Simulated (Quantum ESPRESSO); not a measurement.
**Input and output of a self-consistent single point for InNi3N (Pm-3m, 5 atoms in the cell) (Quantum ESPRESSO)**

Method: LDA (PZ), PSlibrary PAW (LDA) pseudopotentials (plane waves; Quantum ESPRESSO).

Input:

```fortran
&control
  calculation = 'scf'
  prefix = 'pwscf'
  outdir = './work'
  pseudo_dir = './'
  tprnfor = .true.
  tstress = .true.
/
&system
  ibrav = 1
  celldm(1) = 7.2562837569
  nat = 5
  ntyp = 3
  ecutwfc = 50
  ecutrho = 350
  occupations = 'smearing'
  smearing = 'gauss'
  degauss = 0.0073499
/
&electrons
  conv_thr = 1.0d-9
  mixing_beta = 0.7
/
ATOMIC_SPECIES
In   114.8180  In.pz-dn-kjpaw_psl.1.0.0.UPF
Ni    58.6934  Ni.pz-n-kjpaw_psl.1.0.0.UPF
N     14.0070  N.pz-n-kjpaw_psl.1.0.0.UPF
ATOMIC_POSITIONS angstrom
In    0.0000000000    0.0000000000    0.0000000000
Ni    1.9199300000    1.9199300000    0.0000000000
Ni    0.0000000000    1.9199300000    1.9199300000
Ni    1.9199300000    0.0000000000    1.9199300000
N     1.9199300000    1.9199300000    1.9199300000
K_POINTS automatic
9 9 9  0 0 0
```

Output (repeated stretches shortened):

```
     file In.pz-dn-kjpaw_psl.1.0.0.UPF: wavefunction(s)  5S 5P 4D renormalized
     file Ni.pz-n-kjpaw_psl.1.0.0.UPF: wavefunction(s)  4S 3D renormalized
     file N.pz-n-kjpaw_psl.1.0.0.UPF: wavefunction(s)  2S 2P renormalized
     G-vector sticks info
     --------------------
     sticks:   dense  smooth     PW     G-vecs:    dense   smooth      PW
     Sum        1473     845    241                42211    18277    2945

     bravais-lattice index     =            1
     lattice parameter (alat)  =       7.2563  a.u.
     unit-cell volume          =     382.0699 (a.u.)^3
     number of atoms/cell      =            5
     number of atomic types    =            3
     number of electrons       =        48.00
     number of Kohn-Sham states=           29
     kinetic-energy cutoff     =      50.0000  Ry
     charge density cutoff     =     350.0000  Ry
     scf convergence threshold =      1.0E-09
     mixing beta               =       0.7000
     number of iterations used =            8  plain     mixing
     Exchange-correlation= SLA  PZ   NOGX NOGC
                           (   1   1   0   0   0   0   0)

     crystal axes: (cart. coord. in units of alat)
               a(1) = (   1.000000   0.000000   0.000000 )
               a(2) = (   0.000000   1.000000   0.000000 )
               a(3) = (   0.000000   0.000000   1.000000 )

     reciprocal axes: (cart. coord. in units 2 pi/alat)
               b(1) = (  1.000000  0.000000  0.000000 )
               b(2) = (  0.000000  1.000000  0.000000 )
               b(3) = (  0.000000  0.000000  1.000000 )

     ./In.pz-dn-kjpaw_psl.1.0.0.UPF
     Pseudo is Projector augmented-wave + core cor, Zval = 13.0
     Shape of augmentation charge: PSQ
     Using radial grid of 1241 points,  6 beta functions with:
     Q(r) pseudized with 0 coefficients

     ./Ni.pz-n-kjpaw_psl.1.0.0.UPF
     Pseudo is Projector augmented-wave + core cor, Zval = 10.0
     Shape of augmentation charge: PSQ
     Using radial grid of 1195 points,  6 beta functions with:
     Q(r) pseudized with 0 coefficients

     ./N.pz-n-kjpaw_psl.1.0.0.UPF
     Pseudo is Projector augmented-wave + core cor, Zval =  5.0
     Shape of augmentation charge: PSQ
     Using radial grid of 1085 points,  4 beta functions with:
     Q(r) pseudized with 0 coefficients

     atomic species   valence    mass     pseudopotential
     In               13.00   114.81800     In( 1.00)
     Ni               10.00    58.69340     Ni( 1.00)
     N                 5.00    14.00700     N ( 1.00)

     48 Sym. Ops., with inversion, found

   Cartesian axes

     site n.     atom                  positions (alat units)
         1        In     tau(   1) = (   0.0000000   0.0000000   0.0000000  )
         2        Ni     tau(   2) = (   0.5000000   0.5000000   0.0000000  )
         3        Ni     tau(   3) = (   0.0000000   0.5000000   0.5000000  )
         4        Ni     tau(   4) = (   0.5000000   0.0000000   0.5000000  )
         5        N      tau(   5) = (   0.5000000   0.5000000   0.5000000  )

     number of k points=    35  Gaussian smearing, width (Ry)=  0.0073
                       cart. coord. in units 2pi/alat
        k(    1) = (   0.0000000   0.0000000   0.0000000), wk =   0.0027435
        k(    2) = (   0.0000000   0.0000000   0.1111111), wk =   0.0164609
        k(    3) = (   0.0000000   0.0000000   0.2222222), wk =   0.0164609
   [... 32 lines left out ...]

     Dense  grid:    42211 G-vectors     FFT dimensions: (  45,  45,  45)

     Smooth grid:    18277 G-vectors     FFT dimensions: (  36,  36,  36)

     Initial potential from superposition of free atoms

     starting charge      47.9967, renormalised to      48.0000

     Self-consistent Calculation

     iteration #  1     ecut=    50.00 Ry     beta= 0.70
     Davidson diagonalization with overlap
     ethr =  1.00E-02,  avg # of iterations =  2.5

     total energy              =    -969.65825906 Ry
     estimated scf accuracy    <       0.90765279 Ry

     iteration #  2     ecut=    50.00 Ry     beta= 0.70
     Davidson diagonalization with overlap
     ethr =  1.89E-03,  avg # of iterations =  4.0

     total energy              =    -969.32902018 Ry
     estimated scf accuracy    <       6.32683993 Ry

     iteration #  3     ecut=    50.00 Ry     beta= 0.70
     Davidson diagonalization with overlap
     ethr =  1.89E-03,  avg # of iterations =  3.3

     total energy              =    -970.21660851 Ry
     estimated scf accuracy    <       0.23109587 Ry

   [... 6 blocks of this kind left out ...]

     iteration # 10     ecut=    50.00 Ry     beta= 0.70
     Davidson diagonalization with overlap
     ethr =  1.93E-11,  avg # of iterations =  5.4

     total energy              =    -970.26743923 Ry
     estimated scf accuracy    <          1.7E-09 Ry

     iteration # 11     ecut=    50.00 Ry     beta= 0.70
     Davidson diagonalization with overlap
     ethr =  3.59E-12,  avg # of iterations =  2.4

     End of self-consistent calculation

          k = 0.0000 0.0000 0.0000 (  2301 PWs)   bands (ev):

    -2.6906  -0.4881  -0.4881  -0.3906  -0.3906  -0.3906   5.3019   9.0188
     9.0188   9.0188  10.9946  10.9946  10.9946  11.3105  11.3105  12.5372
    12.5372  12.8371  12.8371  12.8371  13.5325  13.5325  13.5325  13.6736
    15.2036  16.6750  16.6750  16.6750  19.3470

          k = 0.0000 0.0000 0.1111 (  2285 PWs)   bands (ev):

    -2.6388  -0.4846  -0.4717  -0.3923  -0.3923  -0.3893   5.3448   8.7165
     8.9758   8.9758  11.0059  11.0304  11.0304  11.2327  11.3756  12.5352
    12.5764  12.7939  12.7939  12.8186  13.5327  13.5390  13.5390  13.6296
    15.2557  16.2542  16.8473  16.8473  19.3872

   [... 33 blocks of this kind left out ...]

     the Fermi energy is    14.3926 ev

!    total energy              =    -970.26743923 Ry
     estimated scf accuracy    <          2.9E-10 Ry
     smearing contrib. (-TS)   =      -0.00086148 Ry
     internal energy E=F+TS    =    -970.26657775 Ry

     The total energy is F=E-TS. E is the sum of the following terms:
     one-electron contribution =     -51.29486469 Ry
     hartree contribution      =      90.43054360 Ry
     xc contribution           =    -174.59246937 Ry
     ewald contribution        =    -322.27736874 Ry
     one-center paw contrib.   =    -512.53241855 Ry

     convergence has been achieved in  11 iterations

     Forces acting on atoms (cartesian axes, Ry/au):

     atom    1 type  1   force =     0.00000000    0.00000000    0.00000000
   [... zero for the other atoms too ...]

     Total force =     0.000000     Total SCF correction =     0.000000

          total   stress  (Ry/bohr**3)                   (kbar)     P=     -101.20
  -0.00068795   0.00000000   0.00000000         -101.20        0.00        0.00
   0.00000000  -0.00068795   0.00000000            0.00     -101.20        0.00
   0.00000000   0.00000000  -0.00068795            0.00        0.00     -101.20

   JOB DONE.
```

The run converged in 11 iterations.

The starting cell comes from a database of computed structures (which also holds hypothetical and non-ambient phases and stackings), without a prior relaxation at this level. Spin polarisation is off, so a magnetic state, if there is one, cannot be reached. With a pressure of about -10 GPa the cell is away from its equilibrium volume at this level.

Cost on one core of a shared machine: roughly 50 s.
